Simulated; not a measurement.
YN, response to strain

Consider YN in the rock salt structure (space group Fm-3m, No. 225).

```
YN
1.0
    0.00000     2.40990     2.40990
    2.40990     0.00000     2.40990
    2.40990     2.40990     0.00000
Y N
1 1
Direct
  0.00000   0.00000   0.00000
  0.50000   0.50000   0.50000
```

Strains are applied to the cell and any free atomic positions relax.

Method: plane-wave PAW DFT at the LDA level (unnamed code 420 eV), without spin-orbit coupling.

Notes on the quantities. energy relative to the base: free energy F.

```csv
isotropic strain (%),energy relative to the base (meV/atom)
-2,30.6
-1.5,16.9
-1,7.4
-0.5,1.9
0,0.0
0.5,1.8
1.5,15.4
2,?
3,58.7
```

Task: Fit ΔE = Aε² + Bε³ (ε in %) to the rows shown and predict the withheld row.

Result: Least squares on the printed values gives A = 7.19 and B = -0.22 meV/atom (largest residual 0.1 meV/atom); this predicts 27.0 meV/atom, and the run gives 26.9 meV/atom, in agreement.

A case with no gap was solved on a k-mesh chosen for an insulator, which is coarse for it. Whether these cells are dynamically stable was not tested. All final runs are without spin polarisation.
